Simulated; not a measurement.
## Point defect Na on the Mg site (Na_Mg) in spinel MgAl2O4

The numbers are results of PBE, PAW (plane waves to 420 eV), not measurements. A 1×1×1 supercell of 56 sites was used; the energies come from a 2×2×2 Γ-centred sampling of its zone. Site at the start: the Mg site. Finite-size correction: monopole term and site-potential alignment. Dielectric constants: PBE linear response of the host. These values are not converged in cell size to better than tenths of an eV.  Spin–orbit coupling is left out. Each state is the lowest found from its start.

```json
[
 {"charge": "+1†", "moment (μB)": "2.0", "point group": "–", "largest move off a lattice site (Å)": "0.14", "image correction with alignment (eV)": "0.00", "above the lowest spin state (eV)": "0.00"},
 {"charge": "+1†", "moment (μB)": "not spin-polarised", "point group": "–", "largest move off a lattice site (Å)": "0.14", "image correction with alignment (eV)": "-0.03", "above the lowest spin state (eV)": "0.14"},
 {"charge": "0†", "moment (μB)": "1.0", "point group": "–", "largest move off a lattice site (Å)": "0.13", "image correction with alignment (eV)": "0.00", "above the lowest spin state (eV)": "0.00"},
 {"charge": "−1", "moment (μB)": "not spin-polarised", "point group": "Td", "largest move off a lattice site (Å)": "0.12", "image correction with alignment (eV)": "0.28", "above the lowest spin state (eV)": "0.00"}
]
```

† Not settled in this cell, so no level is given: charge +1: a level filled in part; charge 0: a level filled in part.

Point groups are those of the whole cell at tolerances of 0.03 and 0.1 Å ("near" where only the looser one holds); none is given for unsettled states.

Flagged in the runs: a doubtful potential alignment, a host whose relaxation on this sampling wasn't shown to rest.

All states together cost around 60 core-minutes (rough).
